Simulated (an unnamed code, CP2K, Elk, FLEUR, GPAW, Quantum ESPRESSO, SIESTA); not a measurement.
# Code comparison for I (Cmce, 4 atoms in the cell)

Self-consistent single point, at a second geometry (lattice scaled by 0.98). First geometry:

```xyz
4
Lattice="2.3950 -3.6350 0.0000 2.3950 3.6350 0.0000 0.0000 0.0000 9.7900" Properties=species:S:1:pos:R:3 pbc="T T T"
I      4.0523     0.0000     8.6446
I      3.1327     0.0000     3.7496
I      1.6573     0.0000     6.0404
I      0.7377     0.0000     1.1454
```

Shared settings, as the unnamed code writes them: kpoints.mp_grid.grid = 3 3 2; scf.occupations.method = fermi_dirac; scf.occupations.width = 0.02 eV. Potentials and cutoffs stand in the table.

```json
[
 {"code": "CP2K", "model": "PBE, GPW, DZVP-MOLOPT-SR-GTH basis, GTH-PBE potentials (GTH_POTENTIALS)", "ΔF from the first geometry (meV/atom)": "45.3", "pressure (GPa)": "3.97", "largest force (eV/Å)": "1.441", "gap on the mesh (eV)": "1.295", "cutoff": "grid 400 Ry"},
 {"code": "FLEUR", "model": "PBE, all-electron FLAPW (FLEUR), scalar-relativistic valence", "ΔF from the first geometry (meV/atom)": "30.5", "pressure (GPa)": "–", "largest force (eV/Å)": "1.004", "gap on the mesh (eV)": "1.412", "cutoff": "Kmax 4.2 1/bohr"},
 {"code": "Quantum ESPRESSO", "model": "PBE, PseudoDojo standard norm-conserving (PBE) pseudopotentials", "ΔF from the first geometry (meV/atom)": "27.6", "pressure (GPa)": "2.70", "largest force (eV/Å)": "0.932", "gap on the mesh (eV)": "1.388", "cutoff": "70 Ry"},
 {"code": "SIESTA", "model": "GGA PBE, numerical atomic orbitals DZP, PseudoDojo PBE standard norm-conserving potentials (rewritten from UPF to PSML)", "ΔF from the first geometry (meV/atom)": "29.2", "pressure (GPa)": "2.93", "largest force (eV/Å)": "1.545", "gap on the mesh (eV)": "1.258", "cutoff": "grid 400 Ry"},
 {"code": "GPAW", "model": "PBE, GPAW PAW datasets PBE (gpaw-data 1.0.1)", "ΔF from the first geometry (meV/atom)": "33.3", "pressure (GPa)": "3.12", "largest force (eV/Å)": "1.123", "gap on the mesh (eV)": "1.398", "cutoff": "600 eV"},
 {"code": "unnamed code", "model": "PBE, default PAW files", "ΔF from the first geometry (meV/atom)": "29.5", "pressure (GPa)": "2.83", "largest force (eV/Å)": "0.978", "gap on the mesh (eV)": "1.411", "cutoff": "default"},
 {"code": "Elk", "model": "PBE, all-electron FP-LAPW, Elk's shipped species files, APW+lo basis with extra local orbitals", "ΔF from the first geometry (meV/atom)": "–", "pressure (GPa)": "–", "largest force (eV/Å)": "–", "gap on the mesh (eV)": "1.417", "cutoff": "rgkmax 7.5"}
]
```

A dash marks a value that a program does not give, or that is left out as unsure.

Gaps are read on the mesh.

On the unnamed code's run: spin-orbit coupling is off.

The spread over the programs that give each value: ΔF from the first geometry within 17.7 meV/atom; pressure within 1.27 GPa; largest force within 0.613 eV/Å; gap on the mesh within 0.159 eV.

CP2K and SIESTA use small atom-centred bases, whose incompleteness enters pressures, forces and empty levels differently from a plane-wave cutoff. FLEUR and Elk treat all electrons, but the usual bases taken here (sphere radii, linearisation, local orbitals, empty states) were not tested for convergence, so the values are no reference for the others. The unnamed code's pressure is given at a fixed set of plane waves, as the other plane-wave codes print theirs. In the pressure, CP2K (by 1.13) lies more than 1 GPa from the median of the plane-wave programs. In the gap, SIESTA (by 0.140) lies more than 0.12 eV from the median of the plane-wave programs. In the force vectors, CP2K (by 0.463), SIESTA (by 0.568) and GPAW (by 0.144) lie more than 0.08 eV/Å from the median of the plane-wave programs.

The shared mesh is coarse (it stands for a supercell whose shortest vector is 13 Å), so the values are not converged in it.

The starting cell has typed, rounded lattice constants, without a prior relaxation at this level. For this run, on top of that: lattice scaled by 0.98.

Left out of this page: ABINIT (with a known weakness of the program).

Keys are those of the unnamed code.
